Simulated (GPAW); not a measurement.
# σyy against uniaxial strain in zinc-blende SiC (space group 216): C12 (GPAW, LDA)

```
SiC
1.0
    0.00000     2.16901     2.16901
    2.13647     0.00000     2.16901
    2.13647     2.16901     0.00000
Si C
1 1
Direct
  0.00000   0.00000   0.00000
  0.75000   0.75000   0.75000
```

Computed with LDA (Perdew-Wang 92), GPAW PAW datasets LDA (gpaw-data 1.0.1) (plane waves; GPAW). Settings: mode = pw; ecut = 1040 eV; xc = LDA; kpts = 14 14 14; mesh shift (steps) = 0 0 0; occupations.name = fermi-dirac; occupations.width = 0.01 eV; nbands = -6; convergence.density = 1e-06 e/electron; convergence.energy = 1e-06 eV/electron; convergence.bands = -4; symmetry.symmorphic = false; symmetry.tolerance = 0.0005; maxiter = 120. The cell above is the first row's. The rows stretch one cube axis (x) by the strain ε and hold the other two. Stress is positive in tension. In all rows fractional positions and the k mesh are held.

| ε (%) | σyy (GPa) |
|---|---|
| -1.5 | -2.17 |
| -1.0 | -1.37 |
| -0.5 | -0.60 |
| 0.0 | 0.13 |
| 0.5 | 0.83 |
| 1.0 | 1.50 |
| 1.5 | 2.15 |
| 2.0 | ? |

Taking a parabola for σyy over the 7 complete rows: Least squares gives σyy = 0.130 + 1.4379·ε - 0.0624·ε². Residuals (row less fit): -0.003, 0.000, 0.005, 0.000, -0.003, -0.006, 0.004; standard error 0.005 (degrees of freedom: 4). The slope at ε = 0, 1.4379 GPa per cent, gives C12 ≈ 100 × 1.4379 = 144 GPa, for the static lattice.

Problem. What does the fit predict for σyy at ε = 2.0, and how far is the calculated value from it?

Solution. σyy = 0.130 + 1.4379 × 2.0 - 0.0624 × 2.0² = 2.756 GPa. The calculation gives 2.76 GPa, which the fit meets to the printed digits. The row lies outside the fitted rows, so this is an extrapolation. From the scatter of the fitted rows alone, a prediction at this place has a standard error of 0.008 GPa, so the miss is 0.5 times that.

Carrying the step between the two nearest rows on in a straight line would have given 2.80, off by 0.04; series whose last step already gives the withheld value aren't shown. The reference cell has the volume at which an earlier scan in this program and functional put its minimum by a fit. This is the 3C polytype. The runs keep the symmetry of the cell, so they don't test it for distortions. The unstrained cell stands at a pressure of -0.13 GPa, and the constants belong to that pressure. By symmetry this strain leaves no force on the atoms; the largest in the rows is 0.000 eV/Å. Cutoffs and mesh are single choices, not tested for convergence of this quantity. Series with a scatter that would blur these digits, or in which a gap closes, are not shown. Strain series were run only where this level's volume lies within 10 % of a first guess from the measured size.
